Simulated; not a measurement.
Start of a relaxation of O2Si (alpha quartz start, 36-atom cell) (held in this type by symmetry, stable or not):

```xyz
36
Lattice="10.0000 0.0000 0.0000 -5.0000 8.6603 0.0000 0.0000 0.0000 5.5000" Properties=species:S:1:pos:R:3 pbc="T T T"
Si    -1.1743     2.0339     1.8333
Si    -3.6742     6.3640     1.8333
Si     3.8258     2.0339     1.8333
Si     1.3258     6.3640     1.8333
Si     1.3257     2.2963     0.0000
Si    -1.1742     6.6264     0.0000
Si     6.3258     2.2963     0.0000
Si     3.8258     6.6264     0.0000
Si     2.3485     0.0000     3.6667
Si    -0.1515     4.3301     3.6667
Si     7.3485     0.0000     3.6667
Si     4.8485     4.3301     3.6667
O      0.3008     1.7905     1.1781
O     -2.1992     6.1206     1.1781
O      5.3007     1.7905     1.1781
O      2.8007     6.1206     1.1781
O      0.7990     3.6953     4.8448
O     -1.7010     8.0255     4.8448
O      5.7990     3.6953     4.8448
O      3.2990     8.0255     4.8448
O      3.2990     0.6348     2.4886
O      0.7990     4.9649     2.4886
O      8.2990     0.6348     2.4886
O      5.7990     4.9649     2.4886
O      2.8007     2.5396     0.6552
O      0.3007     6.8697     0.6552
O      7.8007     2.5396     0.6552
O      5.3007     6.8697     0.6552
O      1.4002     1.1557     4.3219
O     -1.0998     5.4858     4.3219
O      6.4002     1.1557     4.3219
O      3.9003     5.4858     4.3219
O     -1.0997     3.1744     3.0114
O     -3.5997     7.5045     3.0114
O      3.9003     3.1744     3.0114
O      1.4003     7.5045     3.0114
```

The numbers are results of PBE (plane waves to 420 eV, PAW), not measurements. Spin–orbit coupling is left out. Its k-point mesh 3×3×4, Fermi–Dirac width 0.01 eV.

Held fixed: nothing of the cell; free forces relaxed under 0.03 eV/Å.

Task: What does it relax into, and how much energy is released?

Result: The energy falls by 0.095 eV, and the end has space group P3_221, which the start had and the run cannot lower.

```xyz
36
Lattice="10.0325 0.0000 0.0000 -5.0163 8.6884 0.0000 0.0000 0.0000 5.5041" Properties=species:S:1:pos:R:3 pbc="T T T"
Si    -1.1936     2.0673     1.8347
Si    -3.7017     6.4115     1.8347
Si     3.8227     2.0673     1.8347
Si     1.3146     6.4115     1.8347
Si     1.3146     2.2769     0.0000
Si    -1.1936     6.6211     0.0000
Si     6.3308     2.2769     0.0000
Si     3.8227     6.6211     0.0000
Si     2.3871     0.0000     3.6694
Si    -0.1210     4.3442     3.6694
Si     7.4034     0.0000     3.6694
Si     4.8953     4.3442     3.6694
O      0.2499     1.8002     1.1363
O     -2.2582     6.1445     1.1363
O      5.2662     1.8002     1.1363
O      2.7580     6.1445     1.1363
O      0.8241     3.6605     4.8056
O     -1.6840     8.0047     4.8056
O      5.8404     3.6605     4.8056
O      3.3323     8.0047     4.8056
O      3.3323     0.6837     2.5331
O      0.8241     5.0279     2.5331
O      8.3485     0.6837     2.5331
O      5.8404     5.0279     2.5331
O      2.7580     2.5440     0.6984
O      0.2499     6.8882     0.6984
O      7.7743     2.5440     0.6984
O      5.2662     6.8882     0.6984
O      1.4341     1.1165     4.3678
O     -1.0740     5.4608     4.3678
O      6.4504     1.1165     4.3678
O      3.9422     5.4608     4.3678
O     -1.0740     3.2277     2.9710
O     -3.5822     7.5719     2.9710
O      3.9422     3.2277     2.9710
O      1.4341     7.5719     2.9710
```
